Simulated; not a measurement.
Take PbI$_{2}$ in the CdI2 type structure (space group P-3m1, No. 164; a = 4.4389 Å, c = 6.7413 Å; layered) as the base.

Now apply this change: the layers are restacked (one layer a cell, next layer shifted by a/√3 one way, start R-3m; a/√3 is a third of the long diagonal of a hexagonal layer's cell, and shifts in brackets are in units of the in-plane vectors) and relaxed.

Levels (PAW): PBEsol-D3(BJ) (420 eV, no spin-orbit coupling); r2SCAN (500 eV, spin-orbit coupling left out).

The geometry is relaxed with PBEsol-D3(BJ).

* **PBEsol-D3(BJ) band gap**: 1.94 eV
* **PBEsol-D3(BJ) width of the top valence band**: 1.22 eV

With r2SCAN at the same geometry, the band gap grows by 0.512 eV (1.94 eV → 2.46 eV); the electron mass amounts to 1.6 mₑ along k, 0.24 mₑ across (at T); the width of the top valence band increases by 0.105 eV, from 1.22 eV to 1.32 eV; the hole mass amounts to 0.40 mₑ along k, 0.54 mₑ across (at T).

Single points use the geometry relaxed with PBEsol-D3(BJ). Spin-orbit coupling, missing from the scalar runs, can matter with I and Pb. Masses are band curvatures over ±0.01 Å⁻¹ around the edge. Along k means along the line from Γ to the band edge. No phonon test of stability was made.
